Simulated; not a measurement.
The reference is SnTe in the rock salt structure (space group Fm-3m, No. 225; a = 6.4092 Å). Axes: x, y, z lie along the cube axes.

Method: PBE (plane waves to 420 eV, PAW, no spin-orbit coupling).

Base values:

```
Property                         Value
-----------------------------  -------
Shortest interatomic distance  3.205 Å
```

Modification: a free-standing slab of 7 layers (14 atoms, 2 a layer) is cut normal to the z axis, with 15 Å of vacuum and the in-plane cell held at bulk.

Task: What does the calculation give for the excess energy per area of both faces, shortest interatomic distance, change of the spacing d12 from its bulk value of 3.205 Å, gap character and change of the spacing d23 from its bulk value of 3.205 Å after the change?

Result: The excess energy per area of both faces (slab less bulk energy over the cell's area: twice a surface energy) amounts to 0.3 J/m² (uncertain by up to 0.1 J/m²); the shortest interatomic distance decreases by 0.211 Å to 2.994 Å; the change of the spacing d12 from its bulk value of 3.205 Å amounts to -5.9 %; the gap character amounts to direct at X; the change of the spacing d23 from its bulk value of 3.205 Å comes out as +4.0 %.

Slab and bulk use different k-meshes, which limits the precision of the excess energy. Spin-orbit coupling, missing from the scalar runs, can matter with Te. No phonon test of stability was made. k-point labels follow each cell's own Brillouin zone.

The program is a quantum-chemistry and plane-wave code.
